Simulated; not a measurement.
The reference is TiB2 (space group P6/mmm, No. 191; a = 3.017 Å, c = 3.185 Å).

Computed with DFT with PBEsol, PAW potentials and a 420 eV plane-wave cutoff, without spin-orbit coupling, earlier PAW set.

Base values:

* **Pressure**: 0.0 GPa

Perturbation: the cell is scaled by 0.9581 in all directions, atoms relaxed at fixed cell.

**Question.** What happens to the energy relative to the base?

**Answer.** The energy grows by 125 meV/atom.

**Question.** Predict the new pressure.

**Answer.** The pressure (mean of the normal stresses, compression positive) goes from zero to 44.0 GPa.

Both cells are metallic and were solved on a 13 × 13 × 10 k-mesh. The compressed cell carries an imposed strain. Whether these cells are dynamically stable was not tested. The final runs are not spin-polarised.
